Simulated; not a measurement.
Consider HfN in the rock salt structure (space group Fm-3m, No. 225; a = 4.548 Å; relaxed with 0.1 eV smearing). Axes: x, y, z lie along the cube axes.

(Cell as relaxed with PBE.)

Levels (PAW): PBE (420 eV, no spin-orbit coupling); r2SCAN (500 eV, spin-orbit coupling left out).

Each level relaxes its own structure.

```json
[
 {"base": "volume per atom", "PBE": "11.76 Å³", "r2SCAN": "11.59 Å³"},
 {"base": "lattice parameter a", "PBE": "4.548 Å", "r2SCAN": "4.526 Å"},
 {"base": "band gap", "PBE": "zero", "r2SCAN": "zero"}
]
```

Perturbation: uniaxial stress, 5 GPa compression along z, with the cell and atoms free to relax against it.

| quantity | PBE | r2SCAN |
|---|---|---|
| energy relative to the base (free energy F) | +1.6 meV/atom | (withheld) |
| volume per atom | 11.69 Å³ | (withheld) |

Problem. What does r2SCAN give?

Solution. 
- energy relative to the base (free energy F), r2SCAN: +1.5 meV/atom
- volume per atom, r2SCAN: 11.52 Å³

PBE's volume per atom lies 0.17 Å³ above r2SCAN's (1.5 %). Neither level is exact; r2SCAN is the comparison here, not a measurement.

Load acts through the strain it causes; cell and atoms are relaxed under it. Stability under load was not tested beyond the relaxation. The final runs are not spin-polarised. An odd electron count without spin: HfN.
